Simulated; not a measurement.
A geometry from early in the relaxation of a constructed model of the (100) surface of fcc Pt, a pseudomorphic layer of V in the host's stacking (bottom of the slab: a bare face, its two planes held).

```yaml
crystal:
  lattice:
    - [2.80721, 0.00000, 0.00000]
    - [0.00000, 2.80721, 0.00000]
    - [0.00000, 0.00000, 28.50000]
  atoms:
    - { symbol: Pt, position: [0.50000, 0.50000, 0.28618] }
    - { symbol: Pt, position: [0.00000, 0.00000, 0.35583] }
    - { symbol: Pt, position: [0.50000, 0.50000, 0.42532] }
    - { symbol: Pt, position: [0.00000, 0.00000, 0.49506] }
    - { symbol: Pt, position: [0.50000, 0.50000, 0.56557] }
    - { symbol: Pt, position: [0.00000, 0.00000, 0.64036] }
    - { symbol: V, position: [0.50000, 0.50000, 0.70698] }
```

Set-up: 7 atoms, 12.2 Å thick at the start; mesh 13x13x1; 0.1 eV smearing; dipole correction on; one frame; symmetry of the start imposed; spin-polarised, no spin-orbit, no U.

Task: Which of the free atoms feel forces over three tenths of the largest in PBE, and what are they? Held atoms (counted from 1): 1, 2.

Result: 

```
atom  Fx (eV/Å)    Fy     Fz
----  ---------  ----  -----
V7         0.00  0.00  -1.11
Pt6        0.00  0.00   0.79
```
